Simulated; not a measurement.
**Relaxation of the atoms of a (001) slab of Sr (cut from a parent of space group no. 225; 2 atoms in the cell) at several settings**

```yaml
crystal:
  lattice:
    - [4.36696, 0.00000, 0.00000]
    - [-4.36696, 4.36696, 0.00000]
    - [0.00000, 0.00000, 15.03360]
  atoms:
    - { symbol: Sr, position: [0.00000, 0.00000, 0.60089] }
    - { symbol: Sr, position: [0.00000, 0.50000, 0.39911] }
```

Base: PBE run with an electronic-structure code. Its settings: kpoints.mp_grid.grid = 7 7 1; hamiltonian.xc = pbe; hamiltonian.pseudopotentials = {kind: paw} (the program's default PAW files); scf.occupations.method = methfessel_paxton; scf.occupations.width = 0.05 eV.

Each line gives the change from the base single point and the result:

- relax: default → atoms: pressure averaged over the cell with its vacuum -0.27 GPa; relaxation steps 4; free energy against the base single point -13.7 meV/atom.
- atoms moved at random; relax: default → atoms; relax.f_tol: default → 0.03 eV/Å: pressure averaged over the cell with its vacuum -0.25 GPa; largest force (vector length) 0.029 eV/Å; relaxation steps 4; free energy against the base single point -13.5 meV/atom.
- atoms moved at random; scf.convergence.dr2_threshold: default (1e-07 eV) → 0.001 eV; relax: default → atoms; relax.f_tol: default → 0.03 eV/Å: pressure averaged over the cell with its vacuum -0.26 GPa; largest force (vector length) 0.024 eV/Å; relaxation steps 3; free energy against the base single point -13.6 meV/atom.

The starting cell comes from a database of computed structures (which also holds hypothetical and non-ambient phases and stackings), without a prior relaxation at this level. The slab is cut from that crystal, and its faces are unrelaxed in the base single point only; the other runs relax both atoms at a fixed cell. Its lattice was rescaled in the plane by a random factor within 2.5 % of one.

Keys are those of the program.
